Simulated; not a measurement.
Start of a relaxation of (ZnSe)6/(ZnTe)12 zinc blende (001) superlattice on ZnSe:

```yaml
crystal:
  lattice:
    - [4.05397, 0.00000, 0.00000]
    - [0.00000, 4.05397, 0.00000]
    - [0.00000, 0.00000, 56.07133]
  atoms:
    - { symbol: Zn, position: [0.00000, 0.00000, 0.00000] }
    - { symbol: Se, position: [0.50000, 0.00000, 0.02556] }
    - { symbol: Zn, position: [0.50000, 0.50000, 0.05111] }
    - { symbol: Se, position: [0.00000, 0.50000, 0.07667] }
    - { symbol: Zn, position: [0.00000, 0.00000, 0.10223] }
    - { symbol: Se, position: [0.50000, 0.00000, 0.12779] }
    - { symbol: Zn, position: [0.50000, 0.50000, 0.15334] }
    - { symbol: Se, position: [0.00000, 0.50000, 0.17890] }
    - { symbol: Zn, position: [0.00000, 0.00000, 0.20446] }
    - { symbol: Se, position: [0.50000, 0.00000, 0.23002] }
    - { symbol: Zn, position: [0.50000, 0.50000, 0.25557] }
    - { symbol: Se, position: [0.00000, 0.50000, 0.28113] }
    - { symbol: Zn, position: [0.00000, 0.00000, 0.30669] }
    - { symbol: Te, position: [0.50000, 0.00000, 0.33558] }
    - { symbol: Zn, position: [0.50000, 0.50000, 0.36447] }
    - { symbol: Te, position: [0.00000, 0.50000, 0.39335] }
    - { symbol: Zn, position: [0.00000, 0.00000, 0.42224] }
    - { symbol: Te, position: [0.50000, 0.00000, 0.45113] }
    - { symbol: Zn, position: [0.50000, 0.50000, 0.48002] }
    - { symbol: Te, position: [0.00000, 0.50000, 0.50890] }
    - { symbol: Zn, position: [0.00000, 0.00000, 0.53779] }
    - { symbol: Te, position: [0.50000, 0.00000, 0.56668] }
    - { symbol: Zn, position: [0.50000, 0.50000, 0.59557] }
    - { symbol: Te, position: [0.00000, 0.50000, 0.62446] }
    - { symbol: Zn, position: [0.00000, 0.00000, 0.65334] }
    - { symbol: Te, position: [0.50000, 0.00000, 0.68223] }
    - { symbol: Zn, position: [0.50000, 0.50000, 0.71112] }
    - { symbol: Te, position: [0.00000, 0.50000, 0.74001] }
    - { symbol: Zn, position: [0.00000, 0.00000, 0.76890] }
    - { symbol: Te, position: [0.50000, 0.00000, 0.79778] }
    - { symbol: Zn, position: [0.50000, 0.50000, 0.82667] }
    - { symbol: Te, position: [0.00000, 0.50000, 0.85556] }
    - { symbol: Zn, position: [0.00000, 0.00000, 0.88445] }
    - { symbol: Te, position: [0.50000, 0.00000, 0.91334] }
    - { symbol: Zn, position: [0.50000, 0.50000, 0.94222] }
    - { symbol: Te, position: [0.00000, 0.50000, 0.97111] }
```

Level of theory: PBE (plane waves to 420 eV, PAW). Scalar-relativistic, without spin–orbit coupling. Its k-point mesh 6×6×1, Fermi–Dirac width 0.01 eV.

Held fixed: cell quantities a, b, angles; free forces relaxed under 0.02 eV/Å.

Problem. What does it relax into, and how much energy is released?

Solution. The energy falls by 0.109 eV, and the end has space group P-4m2, which the start had and the run cannot lower.

```yaml
crystal:
  lattice:
    - [4.05397, 0.00000, 0.00000]
    - [0.00000, 4.05397, 0.00000]
    - [0.00000, 0.00000, 57.04310]
  atoms:
    - { symbol: Zn, position: [0.00000, 0.00000, 0.00232] }
    - { symbol: Se, position: [0.50000, 0.00000, 0.02754] }
    - { symbol: Zn, position: [0.50000, 0.50000, 0.05274] }
    - { symbol: Se, position: [0.00000, 0.50000, 0.07789] }
    - { symbol: Zn, position: [0.00000, 0.00000, 0.10304] }
    - { symbol: Se, position: [0.50000, 0.00000, 0.12819] }
    - { symbol: Zn, position: [0.50000, 0.50000, 0.15334] }
    - { symbol: Se, position: [0.00000, 0.50000, 0.17850] }
    - { symbol: Zn, position: [0.00000, 0.00000, 0.20365] }
    - { symbol: Se, position: [0.50000, 0.00000, 0.22880] }
    - { symbol: Zn, position: [0.50000, 0.50000, 0.25395] }
    - { symbol: Se, position: [0.00000, 0.50000, 0.27915] }
    - { symbol: Zn, position: [0.00000, 0.00000, 0.30437] }
    - { symbol: Te, position: [0.50000, 0.00000, 0.33350] }
    - { symbol: Zn, position: [0.50000, 0.50000, 0.36252] }
    - { symbol: Te, position: [0.00000, 0.50000, 0.39161] }
    - { symbol: Zn, position: [0.00000, 0.00000, 0.42070] }
    - { symbol: Te, position: [0.50000, 0.00000, 0.44979] }
    - { symbol: Zn, position: [0.50000, 0.50000, 0.47888] }
    - { symbol: Te, position: [0.00000, 0.50000, 0.50796] }
    - { symbol: Zn, position: [0.00000, 0.00000, 0.53705] }
    - { symbol: Te, position: [0.50000, 0.00000, 0.56612] }
    - { symbol: Zn, position: [0.50000, 0.50000, 0.59520] }
    - { symbol: Te, position: [0.00000, 0.50000, 0.62427] }
    - { symbol: Zn, position: [0.00000, 0.00000, 0.65334] }
    - { symbol: Te, position: [0.50000, 0.00000, 0.68242] }
    - { symbol: Zn, position: [0.50000, 0.50000, 0.71149] }
    - { symbol: Te, position: [0.00000, 0.50000, 0.74057] }
    - { symbol: Zn, position: [0.00000, 0.00000, 0.76964] }
    - { symbol: Te, position: [0.50000, 0.00000, 0.79873] }
    - { symbol: Zn, position: [0.50000, 0.50000, 0.82781] }
    - { symbol: Te, position: [0.00000, 0.50000, 0.85690] }
    - { symbol: Zn, position: [0.00000, 0.00000, 0.88599] }
    - { symbol: Te, position: [0.50000, 0.00000, 0.91508] }
    - { symbol: Zn, position: [0.50000, 0.50000, 0.94417] }
    - { symbol: Te, position: [0.00000, 0.50000, 0.97319] }
```
